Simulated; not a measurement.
For ZnS (P3m1, No. 156, 36 atoms in the cell; start mp-557175; a measured phase of this formula has another space group), PBE (PAW) gives:

- lattice parameter a: 3.848 Å
- lattice parameter c: 56.608 Å
- cohesive energy: 2.91 eV/atom

**Question.** What does r²SCAN+rVV10 (PAW) give for the same quantities?

**Answer.** 
- lattice constant a: 3.794 Å (decreases by 1.4 %)
- lattice parameter c: 55.840 Å (decreases by 1.4 %)
- cohesive energy: 3.35 eV/atom (goes up by 0.44 eV/atom)

Changes are worked out from the printed values.

Unless a cell is named, each level is at its own relaxed cell.

Caveats: the relaxation could not lower the start's symmetry, so the cell can be a saddle point above a distorted one (PBE, r²SCAN+rVV10). The program's density-functional and Hartree–Fock values are scalar-relativistic unless marked +SOC, with PAW data made under PBE.

A start named mp-… is a Materials Project structure, which need not be a measured phase.
